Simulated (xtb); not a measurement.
xtb 6.7.1, GFN2-xTB: Pt(acac)2 (CC1=CC(C)=[O]->[Pt]2([O]1)[O]C(C)=CC(C)=[O]->2), 29 atoms. The geometry is a generated start, not checked to be a minimum at this level.

```yaml
run_flags: --grad
method: GFN2-xTB
"--acc": 1 (default)
"--etemp (K)": 300 (default)
basis_functions: 80
valence_electrons: 88
```

```xyz
29

Pt    -0.0007    -0.0077    -0.0051
C      3.7090    -2.1766     0.0126
C      2.7438    -1.0132     0.0053
C      3.2753     0.2777     0.0023
C      2.5271     1.4561    -0.0047
C      3.2710     2.7719    -0.0086
O      1.2652     1.5521    -0.0075
O      1.5186    -1.3293     0.0013
H      4.7410    -1.8431     0.0141
H      3.5222    -2.7883     0.8929
H      3.5267    -2.7971    -0.8619
H      4.3489     0.3715     0.0052
H      2.9577     3.3610     0.8507
H      4.3454     2.6266     0.0197
H      3.0016     3.3293    -0.9032
C     -3.6927     2.1818    -0.0139
C     -2.7375     1.0104    -0.0097
C     -3.2767    -0.2775     0.0006
C     -2.5347    -1.4604     0.0059
C     -3.2872    -2.7710     0.0120
O     -1.2732    -1.5635     0.0009
O     -1.5093     1.3169    -0.0117
H     -4.7265     1.8565    -0.0381
H     -3.5199     2.7849     0.8748
H     -3.4851     2.8074    -0.8794
H     -4.3510    -0.3647     0.0048
H     -2.9949    -3.3445     0.8890
H     -4.3606    -2.6191     0.0170
H     -3.0034    -3.3482    -0.8654
```

Charge 0 and multiplicity 1 are set for this test and not shown to be the ground state.

One run each on 1 thread. Values of broydamp tried: 0.02, 0.05, 0.1, 0.2, 0.4 (default), 0.6, 0.8, 1.

**Question.** Which value of broydamp needs the fewest SCC iterations, and what happens away from it?

**Answer.** Fewest SCC iterations, within one of each other: 0.4 (default) with 12, 0.6 with 12. The count rises to 19 at 0.02. All converge to one solution.

| broydamp | SCC iterations | end |
|---|---|---|
| 0.02 | 19 | same solution |
| 0.05 | 18 | same solution |
| 0.1 | 16 | same solution |
| 0.2 | 14 | same solution |
| 0.4 (default) | 12 | same solution |
| 0.6 | 12 | same solution |
| 0.8 | 15 | same solution |
| 1 | 16 | same solution |
